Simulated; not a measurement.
# Response to strain in TiC

Start from TiC in the rock salt structure (space group Fm-3m, No. 225; a = 4.333 Å; relaxed with 0.1 eV smearing). Axes: x, y, z lie along the cube axes.

Strains are applied to the cell and any free atomic positions relax.

Computed with Kohn–Sham DFT with the PBE functional, run with PAW and 420 eV plane waves, no spin-orbit coupling.

Candidates:
(a) tensor shear ε_xy = +0.86 %
(b) tensor shear ε_xy = +0.29 %
(c) tensor shear ε_xy = +1.43 %

Notes on the quantities. energy relative to the base: free energy F.

**Question.** Order them by energy relative to the base, lowest first.

**Answer.** (b) tensor shear ε_xy = +0.29 % (+0.2 meV/atom), (a) tensor shear ε_xy = +0.86 % (+1.6 meV/atom), (c) tensor shear ε_xy = +1.43 % (+4.4 meV/atom)

Stability against distortions was not tested. The final runs are not spin-polarised.
